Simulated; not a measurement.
An input (PBEsol, no spin-orbit coupling):

Input:
```yaml
crystal:
  lattice:
    - [2.9451537303, 0, 0]
    - [-1.4725768652, 2.5505779485, 0]
    - [0, 0, 12.2426900241]
  atoms:
    - { symbol: Ge, position: [0, 0, 0] }
    - { symbol: Ge, position: [0.3333333333, 0.6666666667, 0.6656436293] }
    - { symbol: Ge, position: [0.6666666667, 0.3333333333, 0.3343563707] }
    - { symbol: Pt, position: [0.6666666667, 0.3333333333, 0.8347384164] }
    - { symbol: Mo, position: [0, 0, 0.5] }
    - { symbol: Pt, position: [0.3333333333, 0.6666666667, 0.1652615836] }
basis: { ecutwfc: 420, ecutrho_ratio: 4, xc_grid: 2, fft_grid_basis: typed }
kpoints: { mp_grid: { grid: [18, 18, 4] } }
hamiltonian:
  xc: pbesol
  dispersion: none
  pseudopotentials: { kind: paw }
scf: { occupations: { method: fermi_dirac, width: 0.05 }, convergence: { dr2_threshold: 0.0000000006 } }
output: { forces: true, stress: true }
checkpoint: { write: state.ck, write_every: 1000 }
```

Problem. Which set-up lines will the program print for symmetry, k-points, plane waves at Γ and bands?

Solution. Space group P-3m1 (ITA 164) with 12 operations, k-points 138 of 1296, 1769 plane waves at Γ, 52 bands.

Each x is one ordered arrangement in a small cell, which overstates ordering effects compared with a random alloy. Relaxations can't break the symmetry they start with, and stability was not tested. No spin polarisation for MoPt2Ge3.
